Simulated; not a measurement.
An H-capped Si nanowire along [112], 24 atoms a period besides the caps, off equilibrium:

```xyz
46
Lattice="22.0000 0.0000 0.0000 0.0000 22.0000 0.0000 0.0000 0.0000 6.6994" Properties=species:S:1:pos:R:3 pbc="T T T"
Si     6.9085    11.6116     6.6993
Si     7.9071     9.7769     1.1166
Si     8.4065    10.3884     3.3497
Si     8.4065    13.4463     0.0000
Si     8.9058    14.0578     2.2331
Si     9.4052     8.5537     4.4662
Si     9.9045     9.1653     0.0000
Si     9.9045    12.2231     3.3497
Si    10.4038    12.8347     5.5828
Si    10.9032     7.3306     1.1166
Si    11.4025     7.9422     3.3497
Si    11.4025    11.0000     0.0000
Si    11.9018    11.6116     2.2331
Si    11.9018    14.6694     5.5828
Si    12.4012    15.2810     1.1166
Si    12.9005     6.7191     6.6993
Si    12.9005     9.7769     3.3497
Si    13.3999    10.3884     5.5828
Si    13.3999    13.4463     2.2331
Si    13.8992    14.0578     4.4662
Si    14.3986     8.5537     6.6993
Si    14.8979     9.1653     2.2331
Si    14.8979    12.2231     5.5828
Si    15.3972    12.8347     1.1166
H      6.6028    11.2372     5.3323
H      5.6857    11.9860     0.6835
H      6.9901     8.6537     1.1166
H      7.1837    10.7628     4.0332
H      7.7951    14.5694     6.0158
H      7.6831    14.4322     2.9167
H      9.8229    15.1810     2.2331
H      8.4881     7.4306     4.4662
H      9.9861     6.2075     1.1166
H     12.0139     6.8190     4.0332
H     11.2905    15.7926     4.8993
H     11.1785    15.6553     1.8001
H     13.3183    16.4041     1.1166
H     12.5948     6.3447     5.3323
H     13.5119     5.5959     0.6835
H     14.8163    15.1810     4.4662
H     15.6213     8.1793     6.0158
H     15.8150    10.2885     2.2331
H     15.5093     8.0421     2.9167
H     16.1206    11.8487     4.8993
H     16.0086    11.7115     1.8001
H     16.3143    13.9579     1.1166
```

Computed with PBE (plane waves to 420 eV, PAW). Mesh 1×1×6. No spin polarisation. Periodic along z alone, with about 11 Å of vacuum beside it. An idealised model, cut from the bulk lattice. Fermi–Dirac width 0.02 eV.

Problem. What forces act on the atoms (eV/Å, in the order given)?

Solution. 
| atom | Fx | Fy | Fz |
|---|---|---|---|
| Si1 | 0.947 | 0.086 | 0.777 |
| Si2 | 0.712 | 0.915 | -0.026 |
| Si3 | 1.017 | -0.468 | -0.865 |
| Si4 | 0.429 | -0.867 | 0.527 |
| Si5 | -0.091 | -1.149 | -0.429 |
| Si6 | 0.722 | 0.884 | 0.050 |
| Si7 | -0.096 | -0.118 | 0.011 |
| Si8 | -0.045 | 0.022 | 0.012 |
| Si9 | -0.017 | 0.077 | -0.013 |
| Si10 | 0.754 | 0.881 | -0.026 |
| Si11 | -0.662 | 0.903 | -0.865 |
| Si12 | -0.003 | -0.004 | -0.002 |
| Si13 | -0.001 | -0.001 | 0.011 |
| Si14 | 0.512 | -0.830 | 0.564 |
| Si15 | 0.488 | -0.952 | -0.621 |
| Si16 | -0.105 | 0.945 | 0.777 |
| Si17 | 0.031 | -0.040 | 0.012 |
| Si18 | 0.079 | -0.001 | -0.013 |
| Si19 | 0.046 | 0.056 | 0.010 |
| Si20 | -0.700 | -0.857 | -0.004 |
| Si21 | -0.935 | 0.247 | 0.527 |
| Si22 | -1.107 | -0.319 | -0.429 |
| Si23 | -0.915 | 0.336 | 0.564 |
| Si24 | -1.031 | 0.288 | -0.621 |
| H25 | -0.464 | -0.038 | -0.383 |
| H26 | -0.786 | 0.256 | 0.474 |
| H27 | -0.595 | -0.767 | -0.006 |
| H28 | -0.595 | 0.089 | -0.018 |
| H29 | -0.389 | 0.752 | -0.475 |
| H30 | -0.805 | 0.204 | 0.449 |
| H31 | 0.025 | 0.539 | 0.196 |
| H32 | -0.614 | -0.752 | 0.006 |
| H33 | -0.633 | -0.737 | -0.006 |
| H34 | 0.206 | -0.565 | -0.018 |
| H35 | -0.420 | 0.735 | -0.480 |
| H36 | -0.219 | 0.451 | 0.287 |
| H37 | 0.630 | 0.704 | -0.005 |
| H38 | 0.056 | -0.462 | -0.383 |
| H39 | 0.408 | -0.719 | 0.474 |
| H40 | 0.616 | 0.754 | -0.015 |
| H41 | 0.814 | -0.231 | -0.475 |
| H42 | 0.523 | 0.132 | 0.196 |
| H43 | 0.361 | -0.748 | 0.449 |
| H44 | 0.804 | -0.265 | -0.480 |
| H45 | 0.486 | -0.124 | 0.287 |
| H46 | 0.564 | 0.758 | -0.005 |
